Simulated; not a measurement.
Starting structure for a constructed model of the (0001) surface of hcp Os, a pseudomorphic layer of Pd in the host's stacking (bottom of the slab: a bare face, its two planes held).

```xyz
7
Lattice="2.7542 0.0000 0.0000 -1.3771 2.3852 0.0000 0.0000 0.0000 29.5000" Properties=species:S:1:pos:R:3 pbc="T T T"
Os     1.3771     0.7951     8.0745
Os     0.0000     1.5902    10.2478
Os     1.3771     0.7951    12.4210
Os     0.0000     1.5902    14.5943
Os     1.3771     0.7951    16.7675
Os     0.0000     1.5902    18.9407
Pd     1.3771     0.7951    21.4255
```

Calculation: PBE (plane waves to 420 eV, PAW).

Model: 7-atom slab, 13.4 Å thick at the start, 16x16x1 mesh, Fermi-Dirac 0.1 eV, dipole correction, 2 atoms held, the rest relaxed; start symmetry kept, larger cells not searched; no spin, no spin-orbit, no U. Held atoms (counted from 1): 1, 2.

### Question
Which atoms move most when this structure relaxes, how far, and what energy is gained?

### Answer
the energy falls by 0.18 eV. It is one candidate, not shown to be the stable structure of the face. Moves over a fifth of the largest (Å, atoms counted from 1):

```csv
atom,Δx,Δy,Δz
Pd7,0.00,0.00,-0.29
Os6,0.00,0.00,-0.07
```

Path of the relaxation:

```
step  E − E_final (eV)  largest force component (eV/Å)
----  ----------------  ------------------------------
1                0.183                           1.015
2                0.023                           0.620
3                0.001                           0.115
4                0.000                           0.026
5                0.000                           0.001
```
